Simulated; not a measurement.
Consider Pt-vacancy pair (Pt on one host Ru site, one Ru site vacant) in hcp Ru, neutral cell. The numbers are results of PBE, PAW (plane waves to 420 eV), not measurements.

36-site cell at the relaxed PBE lattice, a 2×2×2 k-point mesh shifted by half a step along c, smearing 0.10 eV, spin-restricted, no finite-size correction. Static, classical nuclei. Spin-orbit coupling is left out. Forms of the defect that were not tried may lie lower.

Barriers: single points on a 4×4×4 k-point mesh shifted by half a step along c at the bands' geometries (they differ from the bands' own by up to 0.10 eV, and are uncertain by about as much).

A. the Pt atom itself jumps into the vacancy (Pt-vacancy distance between ideal sites 2.72 Å throughout); the atom moves 2.66 Å along (-0.98, 0.00, 0.00) of the unit cell; the moving atom starts with neighbours 6 Ru at 2.69, Ru at 2.73, Ru at 2.75, 2 Ru at 2.76, Ru at 2.77 Å and ends with 6 Ru at 2.69, Ru at 2.73, Ru at 2.75, 2 Ru at 2.76, Ru at 2.77 Å; the start lies 0.095 eV above the lowest site run; saddle order not checked, on a symmetry element.
B. the Pt atom itself jumps into the vacancy (Pt-vacancy distance between ideal sites 2.66 Å throughout); the atom moves 2.54 Å along (-0.63, -0.32, 0.48) of the unit cell; the moving atom starts with neighbours 2 Ru at 2.67, 3 Ru at 2.69, 2 Ru at 2.73, 2 Ru at 2.74, 2 Ru at 2.78 Å and ends with 2 Ru at 2.67, 3 Ru at 2.69, 2 Ru at 2.73, 2 Ru at 2.74, 2 Ru at 2.78 Å; saddle order not checked, on a symmetry element.

A band can be held on a symmetry element, so unchecked saddle points there may be too high.

Question: Order them by forward barrier (lowest first) at the level PBE, PAW.

Answer: A (1.92 eV), B (2.11 eV)
